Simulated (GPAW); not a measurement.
**Quick settings and what they miss: KTaO3 (Pm-3m, 5 atoms in the cell)**

Self-consistent single point.

```
KTaO3
1.0
    4.08516     0.00000     0.00000
    0.00000     4.08516     0.00000
    0.00000     0.00000     4.08516
K Ta O
1 1 3
Direct
  0.50000   0.50000   0.50000
  0.00000   0.00000   0.00000
  0.00000   0.50000   0.00000
  0.50000   0.00000   0.00000
  0.00000   0.00000   0.50000
```

Level of theory: PBE, GPAW PAW datasets PBE (gpaw-data 1.0.1) (plane waves; GPAW).

Base settings: mode = pw; ecut = 900 eV; xc = PBE; kpts = 4 4 4; mesh shift (steps) = 0 0 0; occupations.name = fixed-uniform; nbands = -6; convergence.forces = 0.001 eV/Å; convergence.bands = -4; symmetry.symmorphic = false; symmetry.tolerance = 0.0005; maxiter = 100.

Tight run (finer mesh or higher cutoff; not a proven limit): ecut: 900 eV → 1260 eV; kpts: 4 4 4 → 6 6 6; convergence.forces: 0.001 eV/Å → default; convergence.energy: default → 3e-11 eV/electron; convergence.density: default → 3e-07 e/electron; convergence.eigenstates: default → 3e-15. It gave top of the valence band (on the code's own zero) 4.69 eV; gap on the k-point mesh 2.02 eV; pressure -7.02 GPa.

Quick runs, as changes from the base:
- A: the base itself
- B: ecut: 900 eV → 540 eV; kpts: 4 4 4 → 1 1 1; kpts_shift: 0 0 0 → 0.5 0.5 0.5; occupations.name: fixed-uniform → marzari-vanderbilt; convergence.forces: 0.001 eV/Å → default; occupations.width: default → 0.272 eV; convergence.energy: default → 3e-06 eV/electron; convergence.density: default → 9e-05 e/electron; and 1 further keys
- C: ecut: 900 eV → 540 eV; kpts: 4 4 4 → 6 6 6; occupations.name: fixed-uniform → marzari-vanderbilt; convergence.forces: 0.001 eV/Å → default; occupations.width: default → 0.5 eV; convergence.energy: default → 3e-06 eV/electron; convergence.density: default → 9e-05 e/electron; convergence.eigenstates: default → 3e-10
- D: ecut: 900 eV → 450 eV; occupations.name: fixed-uniform → fermi-dirac; occupations.width: default → 0.5 eV
- E: ecut: 900 eV → 450 eV; kpts: 4 4 4 → 2 2 2
- F: ecut: 900 eV → 720 eV; xc: PBE → LDA; kpts: 4 4 4 → 6 6 6; potentials: GPAW PAW datasets LDA (gpaw-data 1.0.1) [LDA (Perdew-Wang 92)]

Energies are extrapolated to zero smearing width, which holds to low order in the width alone.

Dashes: time of A, B, D, E, under 30 s; gap of B, left out as unsure on this mesh or at this smearing; gap of C, D, not read, as the 0.5 eV smearing partly fills states on both sides of it (the crystal is still an insulator); energy of F, another energy zero.

Gaps are read on each run's own mesh, which may miss the band edges.

† marks runs with another functional, U, potentials or spin treatment: their distance from the tight run is not a convergence error alone.

The count of work is k-points × plane waves × bands × iterations; it is no time. Core times come from one kind of shared machine and are given to one figure; runs under 30 s give none.

The starting cell comes from a database of computed structures (which also holds hypothetical and non-ambient phases and stackings), without a prior relaxation at this level. Its lattice was rescaled by a random factor within 2.5 % of one. Spin-orbit coupling is off.

| run | energy less tight (meV/atom) | gap on the mesh less tight (eV) | count of work / tight | core time / tight (rough) |
|---|---|---|---|---|
| A | 5.1 | -0.018 | 0.17 | – |
| B | -1399.9 | – | 0.0074 | – |
| C | 151.5 | – | 0.23 | 0.2 |
| D | 573.1 | – | 0.047 | – |
| E | 759.1 | -0.394 | 0.024 | – |
| F† | – | -0.130 | 0.31 | 0.3 |

Among the runs at the tight run's level, the energy misses run from 5.1 to 1399.9 meV/atom.
